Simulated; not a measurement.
Terminations of the (101) face of tetragonal HfO2 (a metastable polymorph) against the chemical potential of O. Δμ(O) runs from -5.11 eV (Hf-rich) to 0 (O-rich), a span set by the bulk's formation energy; reservoirs: hcp Hf, ½ O2(g). Values are surface energies in J/m², without vibrational terms. Labels give the top and bottom planes; other terminations than these are not in the comparison.

Level of theory: PBE (plane waves to 420 eV, PAW).

```csv
Δμ(O) (eV),O / O (stoichiometric),O / O (excess 1 Hf)
-5.11,1.11,1.75
-4.09,1.11,2.47
-3.07,1.11,3.18
-2.04,1.11,3.89
-1.02,1.11,4.60
0.00,1.11,5.31
```
